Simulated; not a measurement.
## Variants of one calculation on LaAlO3 (Pm-3m, 5 atoms in the cell)

```
LaAlO3
1.0
    3.69783     0.00000     0.00000
    0.00000     3.69783     0.00000
    0.00000     0.00000     3.69783
La Al O
1 1 3
Cartesian
  1.84892   1.84892   1.84892
  0.00000   0.00000   0.00000
  0.00000   1.84892   0.00000
  1.84892   0.00000   0.00000
  0.00000   0.00000   1.84892
```

Base run A: the program with PBE0, default PAW files made with PBE, self-consistent single point.

Its settings: basis.ecutwfc = 30.9 Ry; kpoints.mp_grid.grid = 7 7 7; hamiltonian.xc = pbe0; hamiltonian.pseudopotentials = {kind: paw} (the program's default PAW files); scf.occupations.method = fixed.

The starting cell comes from a database of computed structures (which also holds hypothetical and non-ambient phases and stackings), without a prior relaxation at this level. Its lattice was rescaled by a random factor within 2.5 % of one. In the base run, with a pressure of about 15 GPa the cell is away from its equilibrium volume at this level. The program's pressure includes its estimate of the finite-basis (Pulay) stress.

ΔF is the free energy per atom less that of run A. A dash stands where there is no value to compare (another energy zero or no entropy term, no result, no spin, no clean gap, or a mesh too coarse for one). Total energies depend on the potentials, the functional and any Hubbard or dispersion term, so they are compared only between runs that share all of them.

Run A gave: pressure (GPa) 15.48.

Runs:
- B: hamiltonian.xc: pbe0 → pbe [PBE]
- C: hamiltonian.xc: pbe0 → hse06 [HSE06]
- D: scf.convergence.dr2_threshold: default (1e-07 eV) → 1e-06 eV
- E: scf.mixing.preconditioner: default (the program chose none) → kerker; scf.mixing.q_tf: default → 0.2
- F: scf.mixing.algorithm: default (the program chose MSR1) → broyden; scf.mixing.ndim: default → 20
- G: scf.mixing.algorithm: default (the program chose MSR1) → anderson; scf.mixing.beta: default → 0.05

What does run C change against A?

The pressure goes from 15.48 to 15.27 GPa.

What does run B change against A?

The pressure goes from 15.48 to 21.34 GPa.

```json
[
 {"run": "A", "ΔF (meV/atom)": "0.00", "pressure (GPa)": "15.48"},
 {"run": "B", "ΔF (meV/atom)": "–", "pressure (GPa)": "21.34"},
 {"run": "C", "ΔF (meV/atom)": "–", "pressure (GPa)": "15.27"},
 {"run": "D", "ΔF (meV/atom)": "0.00", "pressure (GPa)": "15.48"},
 {"run": "E", "ΔF (meV/atom)": "0.00", "pressure (GPa)": "15.48"},
 {"run": "F", "ΔF (meV/atom)": "0.00", "pressure (GPa)": "15.48"},
 {"run": "G", "ΔF (meV/atom)": "0.00", "pressure (GPa)": "15.48"}
]
```

Keys are those of the program.
